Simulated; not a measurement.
Worked calculations on one periodic cell of amorphous Zr20O41Ba: Zr20O41Ba, 62 atoms, volume 812.4 Å³, made by a melt-quench on the CHGNet potential and relaxed with DFT. O atoms were pushed apart under 1.9 Å during the dynamics, to hinder bonds among them. It is a model cell: composition and starting density were chosen by hand, and all elements were melted together. Cycles of charging were run to anneal it. Computed with PBE, scalar-relativistic without spin-orbit coupling (plane waves to 420 eV, PAW). Sampling: a 2×2×2 Γ-centred mesh; Fermi-Dirac width 0.02 eV; no spin polarisation. Its volume was held where the quench left it, its shape was free, and it stands at a mean pressure of -0.7 GPa with stress components up to 0.7 GPa; the relaxation ran on the zone centre alone. Its density went from a set 5.35 to 5.35 g/cm³. The cell is small and was quenched far faster than a real film, so it is one sample of the glass.

Four energies for an added electron at PBE on the zone centre alone (charged cells in a uniform background, spin-polarised): neutral at the neutral geometry -112992.140 eV; charged at the neutral geometry -112979.430 eV; charged and relaxed -112979.681 eV; neutral at the charged geometry -112991.622 eV.

Find the two relaxation energies and their sum, the reorganisation energy.

On charging: -112979.430 − (-112979.681) = 0.251 eV. On discharging: -112991.622 − (-112992.140) = 0.518 eV. The sum is 0.769 eV. The carrier's level spreads over 7 of the 62 atoms' worth, so it counts as partly localised, most on one Zr atom with neighbours O 1.97 Å, O 2.03 Å, O 2.13 Å, O 2.16 Å, O 2.25 Å, O 2.49 Å (neutral geometry). The values are uncorrected: the image energy of a point charge in this cell, 2.84 × 14.40 / (2 × 9.3) = 2.2 eV before screening, is screened by electrons alone at the fixed geometry and by ions too after relaxing, and the carrier can be spread before it relaxes, so each term can be off by up to that value times 1/ε∞, some tenths of an eV. PBE's self-interaction favours spread-out carriers, so a hybrid can localise more.

Four energies for a hole at PBE on the zone centre alone (charged cells in a uniform background, spin-polarised): neutral at the neutral geometry -112992.140 eV; charged at the neutral geometry -113001.101 eV; charged and relaxed -113001.330 eV; neutral at the charged geometry -112991.313 eV.

Find the two relaxation energies and their sum, the reorganisation energy.

On charging: -113001.101 − (-113001.330) = 0.229 eV. On discharging: -112991.313 − (-112992.140) = 0.827 eV. The sum is 1.056 eV. The carrier's level spreads over 4 of the 62 atoms' worth, so it counts as localised, most on one O atom with neighbours Zr 2.19 Å, Zr 2.24 Å, Zr 2.25 Å, Zr 2.84 Å, Ba 3.13 Å (neutral geometry). The values are uncorrected: the image energy of a point charge in this cell, 2.84 × 14.40 / (2 × 9.3) = 2.2 eV before screening, is screened by electrons alone at the fixed geometry and by ions too after relaxing, and the carrier can be spread before it relaxes, so each term can be off by up to that value times 1/ε∞, some tenths of an eV. PBE's self-interaction favours spread-out carriers, so a hybrid can localise more.
